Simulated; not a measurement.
The parent structure is Mg in the hcp (Mg type) structure (space group P6_3/mmc, No. 194; a = 3.1952 Å, c = 5.1966 Å; relaxed with 0.1 eV smearing). Axes: x lies along a and z along c of the hexagonal cell.

Computed with plane-wave PAW DFT at the PBE level (unnamed code 420 eV), no spin-orbit coupling.

Now apply this change: tensor shear ε_xz = +0.56 % (engineering shear γ = 0.0112), atoms relaxed at fixed cell.

Q: How does this affect the stress and energy relative to the base?

A: The stress (xx, yy, zz, yz, xz, xy; compression positive) amounts to (0.0, 0.0, 0.0, 0.0, -0.2, 0.0) GPa; the energy is nearly the same.

The cells carry an imposed strain or load. Whether these cells are dynamically stable was not tested.
